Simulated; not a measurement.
## A computed series for SiC: response to strain

Start from SiC in the zinc blende structure (space group F-43m, No. 216; a = 4.356 Å). Axes: x, y, z lie along the cube axes.

Strains are applied to the cell and any free atomic positions relax.

The values are results of Kohn–Sham DFT with the r2SCAN functional, run with PAW and 500 eV plane waves, no SOC, not measurements.

Notes on the quantities. energy relative to the base: free energy F.

```tsv
variant	band gap	smallest direct gap	energy relative to the base
base	1.71 eV	5.05 eV	0 meV/atom
uniaxial strain ε_zz = +0.50 %	1.69 eV	5.04 eV	+0.3 meV/atom
uniaxial strain ε_zz = +1.00 %	1.67 eV	5.02 eV	+1.3 meV/atom
uniaxial strain ε_zz = +1.50 %	1.64 eV	5.01 eV	+3.0 meV/atom
uniaxial strain ε_zz = +2.00 %	1.62 eV	5.00 eV	+5.3 meV/atom
uniaxial strain ε_zz = +2.50 %	1.60 eV	4.99 eV	+8.3 meV/atom
uniaxial strain ε_zz = +3.00 %	1.57 eV	4.98 eV	+12 meV/atom
```

No phonon test of stability was made.
